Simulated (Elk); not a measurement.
Input and output of a self-consistent single point for LaCu₂ (P6/mmm, 3 atoms in the cell) (Elk).

Method of the run: LDA (PW92), all-electron FP-LAPW, Elk's shipped species files, APW+lo basis with extra local orbitals (Elk).

```
CELL_PARAMETERS angstrom
      4.30029     0.00000     0.00000
     -2.15015     3.72416     0.00000
      0.00000     0.00000     3.85096
ATOMIC_POSITIONS crystal
  La 0.00000 0.00000 0.00000
  Cu 0.33333 0.66667 0.50000
  Cu 0.66667 0.33333 0.50000
```

Reference input (self-consistent single point, DFT, LDA (PW92), all-electron FP-LAPW, Elk's shipped species files, APW+lo basis with extra local orbitals): xctype = 3; rgkmax = 7.5; stype = 3; swidth = 0.00183747 Ha; ngridk = 9 9 9; gmaxvr = 16 1/bohr; nxlo = 2; lorbcnd = true; rmtscf = 0.92; lmaxi = 2. This run's input differs from it in these lines:

```diff
@@ -52,3 +52,3 @@
 ngridk
-  9 9 9
+  5 5 5
```

The program printed (abridged):

```
│ Self-consistent loop started │
│ Loop number : 1 │
 total energy                :     -11764.9515238
│ Loop number : 2 │
 total energy                :     -11769.3271193
RMS change in Kohn-Sham potential (target) :   0.6920880472     (  0.1000000000E-05)
Absolute change in total energy (target)   :    4.375595551     (  0.1000000000E-03)
│ Loop number : 3 │
 total energy                :     -11791.1864148
RMS change in Kohn-Sham potential (target) :   0.3313030829     (  0.1000000000E-05)
Absolute change in total energy (target)   :    22.95319434     (  0.1000000000E-03)
│ Loop number : 4 │
   [... lines left out ...]
Absolute change in total energy (target)   :   0.1693715276E-03 (  0.1000000000E-03)
│ Loop number : 18 │
 total energy                :     -11796.2334287
RMS change in Kohn-Sham potential (target) :   0.1184817037E-06 (  0.1000000000E-05)
Absolute change in total energy (target)   :   0.1003648522E-03 (  0.1000000000E-03)
│ Loop number : 19 │
 total energy                :     -11796.2334215
RMS change in Kohn-Sham potential (target) :   0.1357199048E-07 (  0.1000000000E-05)
Absolute change in total energy (target)   :   0.1788808368E-04 (  0.1000000000E-03)
Convergence targets achieved

│ Loop number : 20 │

Energies :
 Fermi                       :     0.295186093181
 total energy                :     -11796.2334205

Density of states at Fermi energy :    28.67452016
 (states/Hartree/unit cell)

Estimated indirect band gap :   0.7837107398E-02
 from k-point     15 to k-point     13
Estimated direct band gap   :   0.1389508707E-01
 at k-point     13

Charges :
 core                        :    70.00000000
 valence                     :    45.00000000
 interstitial                :    5.302699802
 muffin-tins (core leakage)
  species :    1 (La)
   atom    1                 :    54.04699392     (  0.7508675101E-03)
  species :    2 (Cu)
   atom    1                 :    27.82515314     (  0.4779914038E-03)
   atom    2                 :    27.82515314     (  0.4779914038E-03)
 total in muffin-tins        :    109.6973002
 total calculated charge     :    114.9910724
 total charge                :    115.0000000
 error                       :   0.8927585114E-02

│ Self-consistent loop stopped │
```

The run converged in 20 iterations. The count includes the last loop, which Elk runs after its targets are met. Against the reference run the free energy goes down by 8.7 meV/atom.

The starting cell comes from a database of computed structures (which also holds hypothetical and non-ambient phases and stackings), without a prior relaxation at this level. Spin polarisation is off. Values depend on the basis (sphere radii, cutoffs, local orbitals), which need not be converged. The log's line on a gap gives a spacing of levels on this mesh, which the program prints for metals too. The density of states at the Fermi energy isn't converged on this coarse mesh: the reference run on 9 9 9 gives 59.0 states/Hartree/unit cell, against 28.7 here. The change in free energy is likewise an effect of the mesh, and its being lower doesn't make this run the better one.
